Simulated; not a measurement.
Migration barriers: interstitial H in beta Ga2O3, charge state +1

System: interstitial H in beta Ga2O3 (charge state +1). These are PBE, PAW (plane waves to 420 eV) values and carry that method's errors.

Settings: 160 host sites, the relaxed PBE lattice, the Γ point alone, smearing 0.01 eV, spin-restricted, no image-charge correction. Static, classical nuclei. The charge state is imposed; whether it is stable for some Fermi level was not computed. Sites that were not tried may lie lower.

Barriers: single points on a 2×2×2 k-point mesh shifted by half a step at the bands' geometries.

| Route | Start site over the lowest site run (eV) | Hop (Å) | Forward barrier (eV) | Backward barrier (eV) | Neighbours at the start | Neighbours at the saddle | Saddle order | Forward, on the band's own sampling (eV) |
|---|---|---|---|---|---|---|---|---|
| a concerted move, in which H travels most | 0.00 | 2.87 | 1.42 | 1.26 | O at 1.07, O at 1.41 Å | Ga at 1.98; O at 0.96, O at 2.19 Å | inconclusive | 1.42 |

Paths come from climbing-image nudged elastic band runs.   A further band (a direct jump of one H atom, 1.73 Å) gave 0.28 eV forward on its own sampling, 0.34 eV above the lowest site run, but its whole barrier lies in one image, so it is not taken as a result.
